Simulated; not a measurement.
Start from W in the bcc (W type) structure (space group Im-3m, No. 229; a = 3.184 Å; relaxed with 0.1 eV smearing). Axes: x, y, z lie along the cube axes.

(Cell as relaxed with PBE.)

Levels (PAW, earlier PAW set): PBE (420 eV, no SOC); PBEsol (420 eV, no spin-orbit coupling).

Each level relaxes its own structure.

| base | PBE | PBEsol |
|---|---|---|
| volume per atom | 16.14 Å³ | 15.69 Å³ |
| lattice parameter a | 6.017 bohr | 5.961 bohr |
| band gap | zero | zero |

Modification: uniaxial stress, 5 GPa tension along x, with the cell and atoms free to relax against it.

```
quantity                                           PBE      PBEsol
-----------------------------  -----------------------  ----------
shortest interatomic distance               5.221 bohr  (withheld)
strain response (xx, yy, zz)   (+1.31, −0.36, −0.36) %  (withheld)
```

Q: Predict the PBEsol column.

A: 
- shortest interatomic distance, PBEsol: 5.172 bohr
- strain response (xx, yy, zz), PBEsol: (+1.22, −0.34, −0.34) %

PBE's shortest interatomic distance lies 0.049 bohr above PBEsol's (0.9 %). Neither level is exact; PBEsol is the comparison here, not a measurement.

Stability under load was not tested beyond the relaxation. All final runs are without spin polarisation.
